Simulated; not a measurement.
Take BaS in the rock salt structure (space group Fm-3m, No. 225; a = 6.429 Å) as the base. Axes: x, y, z lie along the cube axes.

Structures relaxed with PBE (PAW, no SOC).

Base:

Simulated powder pattern, Cu Kα, λ = 1.54184 Å (kinematic, ideal powder, no thermal factors, no anomalous dispersion; the 10 strongest lines at most, above 2 %, up to 2θ = 90°):

```
2θ (°)  I/Imax (%)    hkl
------  ----------  -----
23.98           65  (111)
27.75          100  (200)
39.65           75  (220)
46.87           34  (311)
49.09           26  (222)
57.33           12  (400)
63.03           14  (331)
64.86           34  (420)
71.96           25  (422)
77.09           11  (333)
```

After one change:

Simulated powder pattern, Cu Kα, λ = 1.54184 Å (kinematic, ideal powder, no thermal factors, no anomalous dispersion; the 10 strongest lines at most, above 2 %, up to 2θ = 90°):

| 2θ (°) | I/Imax (%) |
|---|---|
| 24.11 | 98 |
| 27.64 | 52 |
| 28.04 | 100 |
| 39.78 | 76 |
| 40.07 | 37 |
| 46.80 | 18 |
| 47.31 | 34 |
| 49.37 | 40 |
| 64.78 | 17 |
| 72.60 | 25 |

Which of these changes matches the shifts?
A) biaxial strain +1.50 %, plane normal [001], relaxed out of plane
B) biaxial strain −1.00 %, plane normal [001], relaxed out of plane
C) biaxial strain −0.50 %, plane normal [001], relaxed out of plane
D) biaxial strain −2.50 %, plane normal [001], relaxed out of plane

B, biaxial strain −1.00 %, plane normal [001], relaxed out of plane. Its volume per atom is 32.68 Å³ against 33.21 Å³, and its space group is I4/mmm (No. 139).

No phonon test of stability was made.
